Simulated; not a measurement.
Cubic perovskite RbCdF3: properties by level of theory

```tsv
level (code)	lattice parameter a (Å)	cohesive energy (eV/atom)
LDA	___	4.11
PBE	4.494	___
PBEsol	4.411	___
HSE06	4.445	___
```

Q: Complete the blanks.

A: 
- LDA, lattice parameter a (Å): 4.328
- PBE, cohesive energy (eV/atom): 3.44
- PBEsol, cohesive energy (eV/atom): 3.65
- HSE06, cohesive energy (eV/atom): 3.35

Caveats: the relaxation could not lower the start's symmetry, so the cell can be a saddle point above a distorted one (LDA, PBE, PBEsol, HSE06). The program's density-functional and Hartree–Fock values are scalar-relativistic unless marked +SOC, with PAW data made under PBE.

Static lattice: no zero-point or thermal effects.
